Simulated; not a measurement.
Start of a relaxation of GaP0.75As0.25 (wurtzite type, (0001) cell of 16 atoms) strained to GaP (held in plane at the lattice of GaP; the alloy is one fixed pattern in a 16-atom cell, repeated, and so ordered):

```
CELL_PARAMETERS angstrom
      7.76319     0.00000     0.00000
     -3.88160     6.72312     0.00000
      0.00000     0.00000     6.51482
ATOMIC_POSITIONS crystal
  Ga 0.16667 0.33333 0.00000
  Ga 0.16667 0.83333 0.00000
  Ga 0.66667 0.33333 0.00000
  Ga 0.66667 0.83333 0.00000
  As 0.16667 0.33333 0.37600
  P  0.16667 0.83333 0.37600
  P  0.66667 0.33333 0.37600
  P  0.66667 0.83333 0.37600
  Ga 0.33333 0.16667 0.50000
  Ga 0.33333 0.66667 0.50000
  Ga 0.83333 0.16667 0.50000
  Ga 0.83333 0.66667 0.50000
  As 0.33333 0.16667 0.87600
  P  0.33333 0.66667 0.87600
  P  0.83333 0.16667 0.87600
  P  0.83333 0.66667 0.87600
```

Level of theory: PBE (plane waves to 420 eV, PAW). Spin–orbit coupling is left out. Its k-point mesh 5×5×5, Fermi–Dirac width 0.01 eV.

Held fixed: cell quantities a, b, angles; free forces relaxed under 0.015 eV/Å.

**Question.** What does it relax into, and how much energy is released?

**Answer.** The energy falls by 0.170 eV, and the end has space group Cmc2_1, which the start had and the run cannot lower.

```
CELL_PARAMETERS angstrom
      7.76319     0.00000     0.00000
     -3.88160     6.72312     0.00000
      0.00000     0.00000     6.48621
ATOMIC_POSITIONS crystal
  Ga 0.16280 0.33720 0.99138
  Ga 0.16265 0.82588 0.00542
  Ga 0.67412 0.33735 0.00542
  Ga 0.66677 0.83323 0.00544
  As 0.16541 0.33459 0.37168
  P  0.16470 0.83014 0.37429
  P  0.66986 0.33530 0.37429
  P  0.66701 0.83299 0.37608
  Ga 0.33720 0.16280 0.49138
  Ga 0.33735 0.67412 0.50542
  Ga 0.82588 0.16265 0.50542
  Ga 0.83323 0.66677 0.50544
  As 0.33459 0.16541 0.87168
  P  0.33530 0.66986 0.87429
  P  0.83014 0.16470 0.87429
  P  0.83299 0.66701 0.87608
```
